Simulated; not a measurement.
# A computed series for PdF2: response to strain

Base system: PdF2 in the rutile structure (space group P4_2/mnm, No. 136; a = 4.811 Å, c = 3.471 Å).

Strains are applied to the cell and any free atomic positions relax.

Computed with plane-wave PAW DFT at the PBEsol level (unnamed code 420 eV), no spin-orbit coupling.

Notes on the quantities. pressure: mean of the normal stresses, compression positive; energy relative to the base: free energy F.

```
variant                    pressure  energy relative to the base  volume per atom
------------------------  ---------  ---------------------------  ---------------
base                        0.0 GPa                   0 meV/atom         13.39 Å³
isotropic strain −1.60 %    6.4 GPa                 +12 meV/atom         12.76 Å³
isotropic strain +3.66 %   -9.2 GPa                 +50 meV/atom         14.91 Å³
isotropic strain +4.56 %  -10.2 GPa                 +74 meV/atom         15.30 Å³
```

Stability against distortions was not tested. Seeded moments were not kept for the base. No Hubbard U is applied, and correlation can decide whether such a compound is a metal. The final runs are not spin-polarised.
